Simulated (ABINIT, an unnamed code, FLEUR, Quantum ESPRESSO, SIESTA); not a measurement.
One structure in several programs: CaI2 (P-3m1, 3 atoms in the cell)

Self-consistent single point.

```
CELL_PARAMETERS angstrom
      4.52897     0.00000     0.00000
     -2.26449     3.92220     0.00000
      0.00000     0.00000     7.20983
ATOMIC_POSITIONS crystal
  Ca 0.00000 0.00000 0.00000
  I  0.33333 0.66667 0.24430
  I  0.66667 0.33333 0.75570
```

Shared settings, as the unnamed code writes them: kpoints.mp_grid.grid = 5 5 3; magnetization.spin_orbit = true; scf.occupations.method = fixed. Potentials and cutoffs stand in the table.

```csv
code,model,pressure (GPa),largest force (eV/Å),gap on the mesh (eV),cutoff
FLEUR,"PBEsol, all-electron FLAPW (FLEUR), scalar-relativistic valence with spin-orbit coupling in second variation",–,–,3.352,Kmax 3.8 1/bohr
SIESTA,"GGA PBEsol with spin-orbit coupling, numerical atomic orbitals DZP, PseudoDojo PBEsol fully relativistic norm-conserving potentials (rewritten from UPF to PSML)",–,0.332,4.090,grid 400 Ry
unnamed code,"PBEsol with spin-orbit coupling, PAW files made with PBE",-0.93,0.136,3.341,420 eV
Quantum ESPRESSO,"PBEsol, spin-orbit coupling, PseudoDojo fully relativistic norm-conserving (PBESOL) pseudopotentials",-0.93,0.135,3.336,70 Ry
ABINIT,"PBEsol, spin-orbit coupling, norm-conserving pseudopotentials (PseudoDojo nc-fr-04 PBEsol standard)",-0.93,0.135,3.336,35 Ha
```

A dash marks a value that a program does not give, or that is left out as unsure.

Gaps are read on the mesh.

The spread over the programs that give each value: pressure within 0.00 GPa; largest force within 0.197 eV/Å; gap on the mesh within 0.754 eV.

SIESTA uses small atom-centred bases, whose incompleteness enters pressures, forces and empty levels differently from a plane-wave cutoff. FLEUR treats all electrons, but the usual bases taken here (sphere radii, linearisation, local orbitals, empty states) were not tested for convergence, so the values are no reference for the others. The unnamed code's pressure is given at a fixed set of plane waves, as the other plane-wave codes print theirs. In the gap, SIESTA (by 0.754) lies more than 0.12 eV from the median of the plane-wave programs. In the force vectors, SIESTA (by 0.467) lies more than 0.08 eV/Å from the median of the plane-wave programs.

The starting cell comes from a database of computed structures (which also holds hypothetical and non-ambient phases and stackings), without a prior relaxation at this level.

Left out of this page: Elk (with a known weakness of the program).

Keys are those of the unnamed code.
